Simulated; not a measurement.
Start of a relaxation of (Si,Ge) alloy cell Ge3Si5 (diamond start), prepared with a machine-learned potential:

```
CELL_PARAMETERS angstrom
      0.00000     5.57608     5.57608
      5.57635     0.00071     5.57537
      5.57635     5.57537     0.00071
ATOMIC_POSITIONS crystal
  Ge 0.00141 0.00016 0.00016
  Si 0.00009 0.99991 0.49991
  Si 0.00009 0.49991 0.99991
  Ge 0.00141 0.50016 0.50016
  Ge 0.49828 0.00016 0.00016
  Ge 0.49948 0.00052 0.50052
  Ge 0.49948 0.50052 0.00052
  Ge 0.49828 0.50016 0.50016
  Si 0.12065 0.12935 0.12935
  Si 0.12222 0.12258 0.62258
  Si 0.12222 0.62258 0.12258
  Si 0.12065 0.62935 0.62935
  Si 0.62526 0.12474 0.12474
  Si 0.63262 0.12258 0.62258
  Si 0.63262 0.62258 0.12258
  Si 0.62526 0.62475 0.62475
```

Computed with PBE (plane waves to 420 eV, PAW). No spin–orbit coupling. Its k-point mesh 4×4×4, Fermi–Dirac width 0.01 eV.

Held fixed: nothing of the cell; free forces relaxed under 0.03 eV/Å.

What does it relax into, and how much energy is released?

The energy falls by 0.022 eV, and the end has space group Amm2, which the start had and the run cannot lower.

```
CELL_PARAMETERS angstrom
      0.00000     5.56592     5.56592
      5.56603     0.00040     5.56552
      5.56603     5.56552     0.00040
ATOMIC_POSITIONS crystal
  Ge 0.99992 0.00000 0.00000
  Si 0.99984 0.00016 0.50016
  Si 0.99984 0.50016 0.00016
  Ge 0.99992 0.50000 0.50000
  Ge 0.50008 0.00000 0.00000
  Ge 0.50005 0.99995 0.49995
  Ge 0.50005 0.49995 0.99995
  Ge 0.50008 0.50000 0.50000
  Si 0.12202 0.12798 0.12798
  Si 0.12331 0.12351 0.62351
  Si 0.12331 0.62351 0.12351
  Si 0.12202 0.62798 0.62798
  Si 0.62513 0.12487 0.12487
  Si 0.62966 0.12351 0.62351
  Si 0.62966 0.62351 0.12351
  Si 0.62513 0.62487 0.62487
```
